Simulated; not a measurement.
```yaml
crystal:
  lattice:
    - [2.56680, 0.00000, 0.00000]
    - [-1.28340, 2.22291, 0.00000]
    - [0.00000, 0.00000, 25.15995]
  atoms:
    - { symbol: Cu, position: [0.00000, 0.00000, 0.00000] }
    - { symbol: Cu, position: [0.33333, 0.66667, 0.08347] }
    - { symbol: Cu, position: [0.66667, 0.33333, 0.16672] }
    - { symbol: Cu, position: [0.00000, 0.00000, 0.25000] }
    - { symbol: Cu, position: [0.33333, 0.66667, 0.33328] }
    - { symbol: Cu, position: [0.66667, 0.33333, 0.41653] }
    - { symbol: Cu, position: [0.00000, 0.00000, 0.50000] }
    - { symbol: Cu, position: [0.66667, 0.33333, 0.58347] }
    - { symbol: Cu, position: [0.33333, 0.66667, 0.66672] }
    - { symbol: Cu, position: [0.00000, 0.00000, 0.75000] }
    - { symbol: Cu, position: [0.66667, 0.33333, 0.83328] }
    - { symbol: Cu, position: [0.33333, 0.66667, 0.91653] }
```

Computed with PBE (plane waves to 420 eV, PAW). No spin–orbit coupling. Its k-point mesh 27×27×4, Fermi–Dirac width 0.1 eV.

Question: This stack holds a planar fault. Which, and at what energy?

Answer: 2 × twin boundary in 3C of Cu, layers hccccchccccc; about 20 mJ/m² each.
